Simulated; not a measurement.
The starting structures come from a database of crystals and need not be the phases stable at ambient conditions.

Data:

```
CuGaS2
1.0
    5.31416     0.00000     0.00000
    0.00000     5.31416     0.00000
    2.65708    -2.65708     5.26023
Ga Cu S
2 2 4
Cartesian
  2.65708   2.65708   0.00000
  5.31416   2.65708   2.63012
  2.65708   0.00000   2.63012
  0.00000   0.00000   0.00000
  1.32854   3.98658   1.31506
  6.64366   1.32854   3.94518
  3.98562   1.32758   1.31506
  3.98466  -1.32854   3.94518
```

The cell is taken as given.

Transport runs along the normal of the first two printed cell vectors, the (001) plane of the conventional cell.

The gap is the functional's own, uncorrected, and κ follows it; spin-orbit coupling is left out. Mid-gap means the computed energy nearest the middle.

State the band gap and the smallest decay constant κ at mid-gap according to the program with r2SCAN.

Gap 1.25 eV on a 6×6×6 mesh; κ = 0.123 1/Å, at the zone centre.
